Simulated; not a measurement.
Base system: AlP in the zinc blende structure (space group F-43m, No. 216).

```
CELL_PARAMETERS angstrom
      0.00000     2.73931     2.73931
      2.73931     0.00000     2.73931
      2.73931     2.73931     0.00000
ATOMIC_POSITIONS crystal
  P  0.25000 0.25000 0.25000
  Al 0.00000 0.00000 0.00000
```

Cartesian axes are those of the cell as printed.

The values are results of r2SCAN/PAW, no spin-orbit coupling, not measurements.

For the base:

| Item | Value |
|---|---|
| Band gap | 1.93 eV |
| Smallest direct gap | 3.91 eV |

The change: a free-standing slab of 7 layers (14 atoms, 2 a layer) is cut normal to [110], with 15 Å of vacuum and the in-plane cell held at bulk.

Task: How does this affect the band gap and smallest direct gap?

Result: The band gap drops by 0.503 eV (1.93 eV → 1.42 eV); the smallest direct gap falls by 2.19 eV, from 3.91 eV to 1.72 eV.

Stability against distortions was not tested.
